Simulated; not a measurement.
# Effect of uniaxial strain ε_xx = −0.81 % on Al2Cu

Consider Al2Cu (space group I4/mcm, No. 140; a = 6.059 Å, c = 4.874 Å). Axes: x, y, z lie along a, b, c of the conventional cell.

Now apply this change: the cell is compressed by 0.81 % along x with no lateral relaxation, atoms relaxed at fixed cell.

Computed with PBE (plane waves to 420 eV, PAW, spin-orbit coupling left out), earlier PAW set. k-mesh 12×12×12 (Γ-centred); smearing 0.05 eV (Fermi–Dirac).

```csv
quantity,base,changed,shift
volume per atom,14.91 Å³,14.79 Å³,-0.12 Å³
shortest interatomic distance,2.437 Å,2.437 Å,0.000 Å
energy relative to the base (free energy F),0 meV/atom,+0.5 meV/atom,+0.5 meV/atom
"pressure (mean of the normal stresses, compression positive)",0.0 GPa,0.8 GPa,+0.8 GPa
band gap,zero,zero,–
"stress (xx, yy, zz, yz, xz, xy; compression positive) (rough)",–,"(1.3, 0.7, 0.5, 0.0, 0.0, 0.0) GPa",–
```

Without a gap, meshes like the base's 12×12×12 leave anisotropic stresses uncertain by several tenths of a GPa, and small strain energies with them. Stability against distortions was not tested. All final runs are without spin polarisation.

The program is a first-principles code.
